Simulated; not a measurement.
Start of a relaxation of antipolar orthorhombic HfO2 with two Ga and one O vacancy, 48 sites, prepared with a machine-learned potential:

```yaml
crystal:
  lattice:
    - [10.21160, 0.00000, 0.00000]
    - [0.00000, 10.09349, 0.00000]
    - [0.00000, 0.00000, 5.26872]
  atoms:
    - { symbol: Ga, position: [0.37593, 0.12992, 0.43491] }
    - { symbol: Hf, position: [0.87890, 0.12033, 0.46141] }
    - { symbol: Hf, position: [0.11743, 0.87911, 0.53429] }
    - { symbol: Hf, position: [0.62769, 0.88651, 0.52637] }
    - { symbol: Hf, position: [0.38366, 0.87672, 0.91625] }
    - { symbol: Hf, position: [0.87947, 0.89010, 0.96330] }
    - { symbol: Ga, position: [0.10610, 0.14170, 0.04593] }
    - { symbol: Hf, position: [0.62261, 0.10942, 0.03024] }
    - { symbol: Hf, position: [0.12470, 0.38738, 0.53211] }
    - { symbol: Hf, position: [0.62304, 0.37882, 0.52753] }
    - { symbol: Hf, position: [0.37504, 0.60765, 0.44802] }
    - { symbol: Hf, position: [0.86993, 0.61748, 0.46071] }
    - { symbol: Hf, position: [0.12381, 0.61728, 0.03131] }
    - { symbol: Hf, position: [0.62180, 0.61634, 0.02615] }
    - { symbol: Hf, position: [0.37316, 0.37116, 0.94716] }
    - { symbol: Hf, position: [0.87358, 0.38501, 0.96218] }
    - { symbol: O, position: [0.49905, 0.47483, 0.24802] }
    - { symbol: O, position: [0.99865, 0.48652, 0.25804] }
    - { symbol: O, position: [0.99849, 0.52731, 0.73829] }
    - { symbol: O, position: [0.49589, 0.50954, 0.73031] }
    - { symbol: O, position: [0.25034, 0.52207, 0.75173] }
    - { symbol: O, position: [0.74688, 0.52019, 0.75435] }
    - { symbol: O, position: [0.24798, 0.47352, 0.22662] }
    - { symbol: O, position: [0.74843, 0.47903, 0.23619] }
    - { symbol: O, position: [0.75850, 0.02141, 0.73518] }
    - { symbol: O, position: [0.27512, 0.99391, 0.59173] }
    - { symbol: O, position: [0.75456, 0.97937, 0.25437] }
    - { symbol: O, position: [0.01765, 0.98482, 0.24556] }
    - { symbol: O, position: [0.49057, 0.97184, 0.22230] }
    - { symbol: O, position: [0.51230, 0.01163, 0.75330] }
    - { symbol: O, position: [0.01363, 0.02762, 0.77184] }
    - { symbol: O, position: [0.30614, 0.28588, 0.61596] }
    - { symbol: O, position: [0.80543, 0.28779, 0.62774] }
    - { symbol: O, position: [0.19635, 0.71503, 0.36401] }
    - { symbol: O, position: [0.69021, 0.71114, 0.36005] }
    - { symbol: O, position: [0.43923, 0.70728, 0.10763] }
    - { symbol: O, position: [0.94557, 0.72029, 0.13539] }
    - { symbol: O, position: [0.05553, 0.29710, 0.86828] }
    - { symbol: O, position: [0.55404, 0.28046, 0.86468] }
    - { symbol: O, position: [0.04825, 0.22415, 0.36564] }
    - { symbol: O, position: [0.55050, 0.20847, 0.36004] }
    - { symbol: O, position: [0.45348, 0.77347, 0.61604] }
    - { symbol: O, position: [0.93801, 0.79043, 0.63351] }
    - { symbol: O, position: [0.19252, 0.79688, 0.87661] }
    - { symbol: O, position: [0.69344, 0.78835, 0.86397] }
    - { symbol: O, position: [0.29196, 0.17868, 0.10724] }
    - { symbol: O, position: [0.80567, 0.21351, 0.12899] }
```

Calculation: PBE (plane waves to 420 eV, PAW). Spin–orbit coupling is left out. Its k-point mesh 2×2×4, Fermi–Dirac width 0.01 eV.

Held fixed: nothing of the cell; free forces relaxed under 0.03 eV/Å.

Task: What does it relax into, and how much energy is released?

Result: The energy falls by 0.251 eV, and the end has space group P1.

```yaml
crystal:
  lattice:
    - [10.14906, -0.08215, -0.13414]
    - [-0.08120, 10.04722, 0.02420]
    - [-0.06921, 0.01263, 5.27305]
  atoms:
    - { symbol: Ga, position: [0.38023, 0.12827, 0.44567] }
    - { symbol: Hf, position: [0.88169, 0.12156, 0.46675] }
    - { symbol: Hf, position: [0.11319, 0.87618, 0.53040] }
    - { symbol: Hf, position: [0.62727, 0.88715, 0.52354] }
    - { symbol: Hf, position: [0.38211, 0.87939, 0.91080] }
    - { symbol: Hf, position: [0.88031, 0.89170, 0.96612] }
    - { symbol: Ga, position: [0.10767, 0.14154, 0.04667] }
    - { symbol: Hf, position: [0.62309, 0.10941, 0.02824] }
    - { symbol: Hf, position: [0.12441, 0.38776, 0.53514] }
    - { symbol: Hf, position: [0.62236, 0.37987, 0.52680] }
    - { symbol: Hf, position: [0.37666, 0.60732, 0.44716] }
    - { symbol: Hf, position: [0.86898, 0.61656, 0.45767] }
    - { symbol: Hf, position: [0.12559, 0.61537, 0.03279] }
    - { symbol: Hf, position: [0.61972, 0.61735, 0.02069] }
    - { symbol: Hf, position: [0.37311, 0.36816, 0.95253] }
    - { symbol: Hf, position: [0.87317, 0.38649, 0.96298] }
    - { symbol: O, position: [0.49717, 0.47271, 0.24701] }
    - { symbol: O, position: [0.99756, 0.48510, 0.25809] }
    - { symbol: O, position: [0.99981, 0.52975, 0.73733] }
    - { symbol: O, position: [0.49784, 0.51091, 0.72898] }
    - { symbol: O, position: [0.25323, 0.52138, 0.75945] }
    - { symbol: O, position: [0.74821, 0.52311, 0.75406] }
    - { symbol: O, position: [0.24653, 0.46934, 0.22979] }
    - { symbol: O, position: [0.74619, 0.47867, 0.23167] }
    - { symbol: O, position: [0.75661, 0.02507, 0.73711] }
    - { symbol: O, position: [0.27367, 0.99070, 0.58289] }
    - { symbol: O, position: [0.75810, 0.97811, 0.25874] }
    - { symbol: O, position: [0.01973, 0.98484, 0.23936] }
    - { symbol: O, position: [0.49436, 0.96763, 0.21719] }
    - { symbol: O, position: [0.50709, 0.02034, 0.74042] }
    - { symbol: O, position: [0.01466, 0.02827, 0.76866] }
    - { symbol: O, position: [0.30802, 0.28306, 0.61678] }
    - { symbol: O, position: [0.80749, 0.28982, 0.62346] }
    - { symbol: O, position: [0.19509, 0.71112, 0.37300] }
    - { symbol: O, position: [0.68695, 0.71105, 0.36149] }
    - { symbol: O, position: [0.43445, 0.70626, 0.10901] }
    - { symbol: O, position: [0.94567, 0.71990, 0.13746] }
    - { symbol: O, position: [0.05670, 0.29723, 0.86965] }
    - { symbol: O, position: [0.55706, 0.28213, 0.86302] }
    - { symbol: O, position: [0.05281, 0.22255, 0.36514] }
    - { symbol: O, position: [0.54966, 0.20860, 0.35442] }
    - { symbol: O, position: [0.45335, 0.77473, 0.62125] }
    - { symbol: O, position: [0.93116, 0.79269, 0.63374] }
    - { symbol: O, position: [0.18937, 0.80064, 0.88497] }
    - { symbol: O, position: [0.69150, 0.79125, 0.86808] }
    - { symbol: O, position: [0.29477, 0.17258, 0.10755] }
    - { symbol: O, position: [0.80688, 0.21384, 0.12777] }
```
